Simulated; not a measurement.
OH on the 1x1 (001) surface of C54 TiSi2 (cut with top plane 2 Si + Ti), one in a 1x1 cell, energies for each (19.9 Å²). Energies are against H2O(g) − ½ H2(g), without zero-point or thermal terms; each row is named by its start (#2, #3: further inequivalent places of a kind).

Host crystal: C54 TiSi2, a metal or without a clear band gap (PBE).

All values below come from PBE (plane waves to 420 eV, PAW).

Set-up: 14 atoms, 6.4 Å thick at the start under the adsorbate (thin: gaps and levels are the slab's own); mesh 8x8x1; 0.1 eV smearing; dipole correction on; 6 atoms held, the rest relaxed; each run with such symmetry as its start has; spin where the adsorbate may keep a moment, no spin-orbit, no U, no dispersion correction.

A negative adsorption energy means that the adsorbate is more stable on the surface than in its reference. Starts that drift may end in the same place. Heights count from the host atoms within 0.3 Å of the top one.

| starting site | E_ads (eV) | height (Å) | nearest host atom (Å) | bonded to | Δ work function (eV) | lateral drift (Å) | moment (μB) |
|---|---|---|---|---|---|---|---|
| top Si | -0.88 | 1.54 | Si 1.86 | Si + Ti | -0.56 | 1.2 | 0.0 |
| top Ti | -1.17 | 2.03 | Ti 1.84 | Ti | 0.12 | 0.0 | 0.0 |
| hollow Si-Si-Ti | -1.17 | 2.03 | Ti 1.84 | Ti | 0.11 | 1.7 | – |
| hollow Si-Si-Ti #2 | -1.17 | 2.02 | Ti 1.84 | Ti | 0.13 | 1.6 | – |
| bridge Si-Si (span 3.0 Å) | -1.17 | 2.03 | Ti 1.84 | Ti | 0.13 | 2.4 | – |
